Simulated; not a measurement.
System: SiS₂ (Ibam, No. 72). Method: r²SCAN+rVV10 (plane waves, PAW).

Settings: plane-wave cutoff 560 eV, 8×8×8 k mesh, Fermi–Dirac smearing 0.01 eV, scalar-relativistic PAW data made under PBE.

Cell (relaxed at this level):

Space group Ibam (No. 72); a = 5.539 Å, b = 9.540 Å, c = 5.525 Å, α = β = γ = 90.00°

```tsv
atom	site	symmetry	x	y	z
Si	4a	222	0.0000	0.0000	0.2500
S	8j	..m	0.2891	0.3815	0.0000
```
(The calculation used a cell of 6 atoms; values per cell refer to that cell.)

### Question
Estimate the bulk modulus B0, band gap, smallest direct gap on the k points sampled and direct gap at Γ that the calculation returns.

### Answer

bulk modulus B0: 12.2 GPa
band gap: 3.11 eV (indirect)
smallest direct gap on the k points sampled: 3.43 eV
direct gap at Γ: 4.37 eV

Note: the bulk modulus comes from volumes at which shape and atoms were relaxed.
